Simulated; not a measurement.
Start from GaN in the rock salt structure (space group Fm-3m, No. 225; a = 4.2195 Å).

Modification: a hydrostatic pressure of 7.5 GPa.

Levels (PAW): PBEsol (420 eV, spin-orbit coupling left out); PBEsol+SOC (420 eV, with spin-orbit coupling).

The geometry is relaxed with PBEsol.

| Property | Result |
|---|---|
| PBEsol pressure | 7.50 GPa |
| PBEsol gap character | indirect, K–Γ (52 % along) → X |
| PBEsol lowest conduction level above the VBM at special points | X 0.73 eV; Γ 2.62 eV; K 3.32 eV; U 3.32 eV |
| PBEsol smallest direct gap | 3.19 eV |

### Question
How does going to PBEsol+SOC change the pressure, gap character, lowest conduction level above the VBM at special points and smallest direct gap?

### Answer
The pressure hardly moves (7.50 GPa against 7.48 GPa); the gap character is still indirect, K–Γ (52 % along) → X; the lowest conduction level above the VBM at special points goes from X 0.73 eV; Γ 2.62 eV; K 3.32 eV; U 3.32 eV to X 0.74 eV; Γ 2.62 eV; K 3.32 eV; U 3.32 eV; the smallest direct gap drops by 0.02 eV to 3.17 eV.

Single points use the geometry relaxed with PBEsol. Differences between runs with and without spin-orbit coupling are approximate. Load acts through the strain it causes; cell and atoms are relaxed under it. No phonon test of stability was made. No other phases were tried under pressure. This is not the structure that GaN has at room temperature and ambient pressure.
